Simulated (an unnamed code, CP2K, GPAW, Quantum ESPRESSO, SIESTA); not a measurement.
LaB6 (P1, 7 atoms in the cell) computed with different codes at matched settings

Self-consistent single point, at a second geometry (lattice scaled by 0.98). First geometry:

```xyz
7
Lattice="4.1526 0.0000 0.0000 0.0000 4.1526 0.0000 0.0000 0.0000 4.1526" Properties=species:S:1:pos:R:3 pbc="T T T"
La    -0.0080    -0.0087     0.0156
B      3.3219     2.0832     2.0780
B      0.8282     2.0771     2.0556
B      2.0756     3.3046     2.0789
B      2.0973     0.8246     2.0763
B      2.0569     2.0885     3.3298
B      2.0860     2.0885     0.8235
```

Shared settings, as the unnamed code writes them: kpoints.mp_grid.grid = 6 6 6; scf.occupations.method = fermi_dirac; scf.occupations.width = 0.0037 Ry. Potentials and cutoffs stand in the table.

```
code                                                                                                                                model  ΔF from the first geometry (meV/atom)  pressure (GPa)  largest force (eV/Å)       cutoff
----------------  -----------------------------------------------------------------------------------------------------------------------  -------------------------------------  --------------  --------------------  -----------
SIESTA            GGA PBE, numerical atomic orbitals DZP, PseudoDojo PBE standard norm-conserving potentials (rewritten from UPF to PSML)                                   42.9           18.04                 1.163  grid 350 Ry
unnamed                                                                                                            PBE, default PAW files                                   22.9           12.10                 1.023      default
CP2K                                                              PBE, GPW, DZVP-MOLOPT-SR-GTH basis, GTH-PBE potentials (GTH_POTENTIALS)                                   25.5           13.09                 0.942  grid 500 Ry
Quantum ESPRESSO                                                                           PBE, GBRV 1.5 ultrasoft (PBE) pseudopotentials                                   21.9           12.07                 1.015        40 Ry
GPAW                                                                                         PBE, GPAW PAW datasets PBE (gpaw-data 1.0.1)                                   23.6               –                 1.024       900 eV
```

Size of the force on each atom (eV/Å): Sizes of forces hide their directions.

```tsv
code	La1	B2	B3	B4	B5	B6	B7
SIESTA	0.170	0.443	0.387	1.163	0.409	0.411	0.335
unnamed code	0.179	0.379	0.356	1.023	0.374	0.406	0.320
CP2K	0.178	0.318	0.328	0.942	0.335	0.444	0.332
Quantum ESPRESSO	0.181	0.378	0.356	1.015	0.375	0.407	0.321
GPAW	0.181	0.379	0.356	1.024	0.374	0.408	0.321
```

A dash marks a value that a program does not give, or that is left out as unsure.

The spread over the programs that give each value: ΔF from the first geometry within 21.0 meV/atom; pressure within 5.97 GPa; largest force within 0.221 eV/Å.

SIESTA and CP2K use small atom-centred bases, whose incompleteness enters pressures, forces and empty levels differently from a plane-wave cutoff. The unnamed code's pressure is given at a fixed set of plane waves, as the other plane-wave codes print theirs; with its correction for the finite basis it is 12.39 GPa (the shift of 0.28 GPa shows how far the cutoff is from converged). The pressure of GPAW is left out: its cutoff lies under the one at which its stress was checked. In the pressure, SIESTA (by 5.95) and CP2K (by 1.01) lie more than 1 GPa from the median of the plane-wave programs. In the force vectors, SIESTA (by 0.140) and CP2K (by 0.081) lie more than 0.08 eV/Å from the median of the plane-wave programs.

The starting cell comes from a database of computed structures (which also holds hypothetical and non-ambient phases and stackings), without a prior relaxation at this level. Its atoms were displaced at random from the sites of space group no. 221. For this run, on top of that: lattice scaled by 0.98.

Keys are those of the unnamed code.
